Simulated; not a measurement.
# CoCl2: response to strain

Base system: CoCl₂ (space group R-3m, No. 166; a = 3.525 Å, c = 17.156 Å (hexagonal axes); ferromagnetic; layered, stacked along the Cartesian z axis). Axes: x lies along a and z along c of the hexagonal cell.

Strains are applied to the cell and any free atomic positions relax; under biaxial strain the out-of-plane vector relaxes too.

Computed with an electronic-structure code, r2SCAN+rVV10, PAW, cutoff 500 eV, no spin-orbit coupling.

Notes on the quantities. energy relative to the base: free energy F.

```csv
variant,band gap,energy relative to the base,smallest direct gap,out-of-plane strain
base,1.51 eV,0 meV/atom,1.57 eV,–
"biaxial strain −1.47 %, plane normal [001], relaxed out of plane",1.46 eV,+3.0 meV/atom,1.53 eV,+0.96 %
"biaxial strain −0.29 %, plane normal [001], relaxed out of plane",1.50 eV,+0.1 meV/atom,1.56 eV,+0.19 %
"biaxial strain +2.06 %, plane normal [001], relaxed out of plane",1.59 eV,+5.5 meV/atom,1.63 eV,-1.47 %
```

Gaps are read on the SCF mesh and a high-symmetry path. Whether these cells are dynamically stable was not tested. No Hubbard U is applied and the magnetic state is the run's own (CoCl2 ferromagnetic); other magnetic orders, which need larger cells, were not tried and can change the gap.
